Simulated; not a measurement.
Band offsets of AgI less CdTe at a (110) junction, both in the zinc blende type (AgI held in this type, which need not be the stable form) on the lattice of InSb, plain interfaces, from a 8/6 superlattice relaxed at PBE. Every level ran on that geometry; hybrids on coarser meshes.

Values marked by level come from PBE (plane waves to 420 eV, PAW); HSE06 (plane waves to 420 eV, PAW). Geometries and values that name no level are of the first. No spin–orbit coupling; with elements this heavy it can move edges by tenths of an eV. Its k-point mesh 5×4×1, Fermi–Dirac width 0.01 eV. HSE06 ran on meshes of its own (4×3×4, 4×3×1); its edges and gaps are taken over the mesh and over extra points off it, mostly where PBE has its edges.

```json
[
 {"level": "PBE", "valence offset (eV)": "-0.15", "conduction offset (eV)": "+0.63", "alignment": "type I"},
 {"level": "HSE06 edges, PBE line-up", "valence offset (eV)": "(withheld)", "conduction offset (eV)": "(withheld)", "alignment": "(withheld)"},
 {"level": "HSE06", "valence offset (eV)": "(withheld)", "conduction offset (eV)": "(withheld)", "alignment": "–"}
]
```

Fill in the missing entries.


- HSE06 edges, PBE line-up, valence offset (eV): -0.42
- HSE06 edges, PBE line-up, conduction offset (eV): +0.68
- HSE06 edges, PBE line-up, alignment: type I
- HSE06, valence offset (eV): -0.38
- HSE06, conduction offset (eV): +0.72

Against the last row, PBE's valence offset differs by +0.23 eV and its conduction offset by -0.09 eV (PBE less that row).
